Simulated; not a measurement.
# Converging the k-point mesh at a smearing width of 0.3 eV: La (Fm-3m, 1 atom in the cell)

```yaml
crystal:
  lattice:
    - [0.00000, 2.66932, 2.66932]
    - [2.66932, 0.00000, 2.66932]
    - [2.66932, 2.66932, 0.00000]
  atoms:
    - { symbol: La, position: [0.00000, 0.00000, 0.00000] }
```

Level of theory: LDA (PW92), default PAW files made with PBE (plane waves).

Base settings: basis.ecutwfc = 420 eV; kpoints.mp_grid.grid = 11 11 11; hamiltonian.xc = lda; hamiltonian.pseudopotentials = {kind: paw} (the program's default PAW files); scf.occupations.method = fermi_dirac; scf.occupations.width = 0.1 eV.

In this ladder: scf.occupations.width = 0.3 eV.

Only quantities that move along the ladder and can be compared are tabulated.

The count of work is k-points × plane waves × bands × iterations; it is no time. 

The starting cell comes from a database of computed structures (which also holds hypothetical and non-ambient phases and stackings), without a prior relaxation at this level. Its lattice was rescaled by up to half a per cent. In the base run, with a pressure of about -4 GPa the cell is away from its equilibrium volume at this level. The program's pressure includes its estimate of the finite-basis (Pulay) stress.

| kpoints.mp_grid.grid | free energy less the last step's (meV/atom) | pressure (GPa) | count of work / last |
|---|---|---|---|
| 4 4 4 | 75.77 | -2.15 | 0.018 |
| 5 5 5 | 21.89 | -2.37 | 0.022 |
| 6 6 6 | -3.91 | -2.90 | 0.035 |
| 7 7 7 | -3.54 | -2.97 | 0.044 |
| 8 8 8 | 0.21 | -2.89 | 0.064 |
| 10 10 10 | 0.05 | -2.87 | 0.10 |
| 12 12 12 | -0.02 | -2.88 | 0.16 |
| 14 14 14 | 0.01 | -2.88 | 0.23 |
| 17 17 17 | 0.00 | -2.88 | 0.36 |
| 21 21 21 | 0.00 | -2.88 | 0.63 |
| 25 25 25 | 0.00 | -2.88 | 1.0 |

Coarsest kpoints.mp_grid.grid that holds the pressure within 0.2 GPa of the last step, with all finer ones: 6 6 6, at 0.035 of the last step's count of work; the step before is off by 0.51 GPa.

Coarsest kpoints.mp_grid.grid that holds the free energy within 5 meV/atom of the last step, with all finer ones: 6 6 6, at 0.035 of the last step's count of work; the step before is off by 22 meV/atom.

Two neighbours can agree and both be off: 6 6 6 and 7 7 7 differ by 0.37 meV/atom in the free energy, yet lie about 3.5 meV/atom from the last step.

Keys are those of the program.
